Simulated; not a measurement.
A structure of SnS2 on HfS2 (HfS2 octahedral (1T); SnS2 octahedral (1T); facing atoms over hollows or bridges; layers strained to one cell) off equilibrium:

```xyz
6
Lattice="3.6177 0.0000 0.0000 -1.8089 3.1330 0.0000 0.0000 0.0000 26.9600" Properties=species:S:1:pos:R:3 pbc="T T T"
S      1.8089     1.0443     9.0000
Hf     0.0000     0.0000    10.4500
S      0.0000     2.0887    11.9000
S      0.0000     0.0000    15.0000
Sn     1.8089     1.0443    16.4800
S      0.0000     2.0887    17.9600
```

Method: PBE+D3(BJ) (plane waves to 420 eV, PAW). Spin–orbit coupling is left out. Its k-point mesh 9×9×1, Fermi–Dirac width 0.01 eV. A dipole correction is on.

Problem. What forces act on the atoms (eV/Å, in the order given)?

Solution. 
```json
[
 {"atom": "S1", "Fx": "0.000", "Fy": "0.000", "Fz": "-0.055"},
 {"atom": "Hf2", "Fx": "0.000", "Fy": "0.000", "Fz": "0.030"},
 {"atom": "S3", "Fx": "0.000", "Fy": "0.000", "Fz": "0.068"},
 {"atom": "S4", "Fx": "0.000", "Fy": "0.000", "Fz": "-0.233"},
 {"atom": "Sn5", "Fx": "0.000", "Fy": "0.000", "Fz": "-0.034"},
 {"atom": "S6", "Fx": "0.000", "Fy": "0.000", "Fz": "0.224"}
]
```
